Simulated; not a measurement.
The parent structure is KNbO₃ in the cubic perovskite structure (space group Pm-3m, No. 221; a = 3.9962 Å). Axes: x, y, z lie along the cube axes.

The values are results of r2SCAN (PAW; 500 eV plane waves; without spin-orbit coupling), not measurements.

Strains are applied to the cell and any free atomic positions relax; under biaxial strain the out-of-plane vector relaxes too.

One change was made to it. Results:

```tsv
quantity	base	after
energy relative to the base (free energy F)	0 meV/atom	+52 meV/atom
band gap	1.95 eV	1.66 eV
```

**Question.** Which of these changes matches the shifts?
A. isotropic strain +2.98 %
B. biaxial strain +4.30 %, plane normal [110], relaxed out of plane
C. uniaxial strain ε_yy = −3.49 %

**Answer.** B, biaxial strain +4.30 %, plane normal [110], relaxed out of plane. For comparison, the band gap in the other runs: isotropic strain +2.98 % gives 1.73 eV; uniaxial strain ε_yy = −3.49 % gives 1.97 eV.

Whether these cells are dynamically stable was not tested. Many cubic perovskites are stable only at high temperature; tilts and polar distortions were not tested. This is not the structure that KNbO3 has at room temperature and ambient pressure.
